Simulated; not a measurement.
```yaml
crystal:
  lattice:
    - [6.19214, 0.00089, 0.16193]
    - [0.00060, 6.19400, -0.05731]
    - [0.90877, 1.57426, 24.91562]
  atoms:
    - { symbol: C, position: [0.05392, 0.24786, 0.08568] }
    - { symbol: C, position: [0.54810, 0.24200, 0.08538] }
    - { symbol: C, position: [0.05772, 0.74637, 0.08390] }
    - { symbol: C, position: [0.54724, 0.74379, 0.08363] }
    - { symbol: C, position: [0.00718, 0.20671, 0.26010] }
    - { symbol: C, position: [0.50741, 0.20684, 0.26036] }
    - { symbol: C, position: [0.00674, 0.70682, 0.26029] }
    - { symbol: C, position: [0.50701, 0.70729, 0.26056] }
    - { symbol: C, position: [0.27972, 0.97501, 0.17329] }
    - { symbol: C, position: [0.77993, 0.97513, 0.17202] }
    - { symbol: C, position: [0.27917, 0.47657, 0.17239] }
    - { symbol: C, position: [0.77830, 0.47724, 0.17191] }
    - { symbol: C, position: [0.96148, 0.17469, 0.43681] }
    - { symbol: C, position: [0.46016, 0.17179, 0.43497] }
    - { symbol: C, position: [0.96409, 0.66421, 0.43696] }
    - { symbol: C, position: [0.46597, 0.66590, 0.43525] }
    - { symbol: C, position: [0.23356, 0.93700, 0.34874] }
    - { symbol: C, position: [0.73577, 0.93855, 0.34862] }
    - { symbol: C, position: [0.23437, 0.43750, 0.34826] }
    - { symbol: C, position: [0.73597, 0.43846, 0.34736] }
    - { symbol: Si, position: [0.04439, 0.98487, 0.12891] }
    - { symbol: Si, position: [0.53762, 0.98146, 0.12892] }
    - { symbol: Si, position: [0.04028, 0.48913, 0.12821] }
    - { symbol: Si, position: [0.53910, 0.48616, 0.12774] }
    - { symbol: Si, position: [0.81230, 0.20090, 0.04476] }
    - { symbol: Si, position: [0.31209, 0.25873, 0.04090] }
    - { symbol: Si, position: [0.81243, 0.80001, 0.04172] }
    - { symbol: Si, position: [0.31335, 0.75902, 0.03463] }
    - { symbol: Si, position: [0.99597, 0.94728, 0.30431] }
    - { symbol: Si, position: [0.49566, 0.94753, 0.30470] }
    - { symbol: Si, position: [0.99697, 0.44726, 0.30396] }
    - { symbol: Si, position: [0.49535, 0.44746, 0.30426] }
    - { symbol: Si, position: [0.76819, 0.21667, 0.21597] }
    - { symbol: Si, position: [0.26854, 0.21714, 0.21641] }
    - { symbol: Si, position: [0.76779, 0.71640, 0.21632] }
    - { symbol: Si, position: [0.26818, 0.71559, 0.21668] }
    - { symbol: Si, position: [0.90597, 0.90957, 0.47893] }
    - { symbol: Si, position: [0.50541, 0.91113, 0.47586] }
    - { symbol: Si, position: [0.94780, 0.40737, 0.48601] }
    - { symbol: Si, position: [0.44766, 0.40889, 0.47977] }
    - { symbol: Si, position: [0.72461, 0.18250, 0.39178] }
    - { symbol: Si, position: [0.22024, 0.17818, 0.39250] }
    - { symbol: Si, position: [0.72803, 0.67581, 0.39168] }
    - { symbol: Si, position: [0.22321, 0.67682, 0.39286] }
    - { symbol: Pd, position: [0.89901, 0.35584, 0.63945] }
    - { symbol: Pd, position: [0.49675, 0.55005, 0.64008] }
    - { symbol: Pd, position: [0.69930, 0.96192, 0.63970] }
    - { symbol: Pd, position: [0.29869, 0.16225, 0.63985] }
    - { symbol: Pd, position: [0.09501, 0.75221, 0.64012] }
    - { symbol: Pd, position: [0.02810, 0.06695, 0.55701] }
    - { symbol: Pd, position: [0.63839, 0.27922, 0.55208] }
    - { symbol: Pd, position: [0.81082, 0.67895, 0.55862] }
    - { symbol: Pd, position: [0.41224, 0.87115, 0.56399] }
    - { symbol: Pd, position: [0.20837, 0.47061, 0.55287] }
    - { symbol: Pd, position: [0.85672, 0.32168, 0.80137] }
    - { symbol: Pd, position: [0.45665, 0.52309, 0.79997] }
    - { symbol: Pd, position: [0.65703, 0.92214, 0.80035] }
    - { symbol: Pd, position: [0.25719, 0.12056, 0.79975] }
    - { symbol: Pd, position: [0.05696, 0.72191, 0.80023] }
    - { symbol: Pd, position: [0.97736, 0.03934, 0.72021] }
    - { symbol: Pd, position: [0.57832, 0.23941, 0.72086] }
    - { symbol: Pd, position: [0.77700, 0.63941, 0.72045] }
    - { symbol: Pd, position: [0.37779, 0.83920, 0.71926] }
    - { symbol: Pd, position: [0.17596, 0.43888, 0.72072] }
    - { symbol: Pd, position: [0.81488, 0.29249, 0.95667] }
    - { symbol: Pd, position: [0.40909, 0.49613, 0.96784] }
    - { symbol: Pd, position: [0.62032, 0.89400, 0.96203] }
    - { symbol: Pd, position: [0.21718, 0.06607, 0.96852] }
    - { symbol: Pd, position: [0.00766, 0.67646, 0.96365] }
    - { symbol: Pd, position: [0.94175, 0.00287, 0.88098] }
    - { symbol: Pd, position: [0.52966, 0.20505, 0.88052] }
    - { symbol: Pd, position: [0.73227, 0.60723, 0.88050] }
    - { symbol: Pd, position: [0.33524, 0.80267, 0.88121] }
    - { symbol: Pd, position: [0.14166, 0.40301, 0.88080] }
```

The first 44 atoms are the substrate (SiC-3C), the rest the film (Pd).

The numbers are results of PBE (plane waves to 420 eV, PAW), not measurements. Scalar-relativistic, without spin–orbit coupling; the runs are not spin-polarised; PBE gaps are too small against experiment. Its k-point mesh 4×4×1, Fermi–Dirac width 0.05 eV.

**Question.** Describe the bonding at the interfaces and give the barriers.

**Answer.** A periodic stack without vacuum, fcc Pd (0 0 1) on 3C silicon carbide (0 0 1) (film strained to the substrate, started from cuts of the bulks and a machine-learned relaxation): substrate slab C20Si24, film Pd30, surface cells [[2, 0], [2, 2]] and [[-3, -1], [-1, -2]], film strained by -0.7 and -0.7 %, outermost planes Si/Si and Pd/Pd as cut, which need not be the usual terminations and can put a slab off its formula.
The interface area comes out as 38.4 Å², the period comes out as 24.90 Å and the height gap between the outermost single atoms of the two sides (the planes are buckled, so their mean heights lie further apart) at the two interfaces comes out as 1.64 and 1.65 Å. The Pd–Si contacts across the interfaces within 1.22 times the sum of covalent radii is 18, mean 2.45 Å. The hole barrier (PBE) is 0.82 eV. The electron barrier (PBE) is 0.55 eV.
